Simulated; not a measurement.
The reference is W in the bcc (W type) structure (space group Im-3m, No. 229; a = 3.169 Å).

Structures relaxed with r2SCAN, scalar-relativistic without spin-orbit coupling.

Base:

Simulated powder pattern, Co Kα, λ = 1.79026 Å (kinematic, ideal powder, no thermal factors, no anomalous dispersion; the 14 strongest lines at most, above 2 %, up to 2θ = 90°):

| 2θ (°) | I/Imax (%) | hkl |
|---|---|---|
| 47.09 | 100 | (110) |
| 68.79 | 17 | (200) |
| 87.55 | 39 | (211) |

Perturbation: Ta replaces 75.0 % of the W, ordered in a cell of 4 atoms (starting symmetry R-3m) and fully relaxed.

Starting cell:

```yaml
crystal:
  lattice:
    - [-1.63600, 1.63600, 1.63600]
    - [-1.63600, -4.90800, 1.63600]
    - [4.90800, 1.63600, 1.63600]
  atoms:
    - { symbol: Ta, position: [0.00000, 0.00000, 0.00000] }
    - { symbol: W, position: [0.50000, 0.50000, 0.00000] }
    - { symbol: Ta, position: [0.00000, 0.50000, 0.50000] }
    - { symbol: Ta, position: [0.50000, 0.00000, 0.50000] }
```

After the change:

Simulated powder pattern, Co Kα, λ = 1.79026 Å (kinematic, ideal powder, no thermal factors, no anomalous dispersion; the 14 strongest lines at most, above 2 %, up to 2θ = 90°):

```json
[
 {"2θ (°)": "45.57", "d (Å)": "2.312", "I/Imax (%)": "100", "hkl": "(021)"},
 {"2θ (°)": "45.73", "d (Å)": "2.304", "I/Imax (%)": "99", "hkl": "(220)"},
 {"2θ (°)": "66.54", "d (Å)": "1.632", "I/Imax (%)": "35", "hkl": "(401)"},
 {"2θ (°)": "84.13", "d (Å)": "1.336", "I/Imax (%)": "19", "hkl": "(202)"},
 {"2θ (°)": "84.48", "d (Å)": "1.332", "I/Imax (%)": "38", "hkl": "(241)"},
 {"2θ (°)": "84.59", "d (Å)": "1.330", "I/Imax (%)": "19", "hkl": "(600)"}
]
```

The indices refer to each structure's own conventional cell; one index is shown for lines that coincide. The space group is now R-3m (No. 166).

These are small ordered cells, not random alloys; other orderings at the same x differ. Whether these cells are dynamically stable was not tested. The final runs are not spin-polarised.
